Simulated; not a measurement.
Coverage and cell size: F on the 1x1 (111) surface of fcc Ir, one adsorbate a cell, in each cell the lowest of the starts that converged. Energies against ½ F2(g), without dispersion, zero-point or thermal terms; small cells hold the layer to their symmetry. A negative adsorption energy means that the adsorbate is more stable on the surface than in its reference.

Calculation: PBE (plane waves to 420 eV, PAW).

```json
[
 {"area an adsorbate, end state": "6 Å², bonded to Ir", "atoms": "5", "E_ads (eV)": "-2.21", "height (Å)": "1.89", "Δ work function (eV)": "3.06", "rough cost": "about 60 core-seconds (a rough figure)"},
 {"area an adsorbate, end state": "13 Å², bonded to Ir", "atoms": "9", "E_ads (eV)": "(withheld)", "height (Å)": "1.96", "Δ work function (eV)": "2.09", "rough cost": "very roughly 6 core-minutes"},
 {"area an adsorbate, end state": "26 Å², bonded to Ir", "atoms": "17", "E_ads (eV)": "-2.21", "height (Å)": "2.02", "Δ work function (eV)": "1.32", "rough cost": "around 6 core-minutes (rough)"}
]
```

**Question.** Complete the blanks.

**Answer.** 
- 13 Å², bonded to Ir, E_ads (eV): -2.19
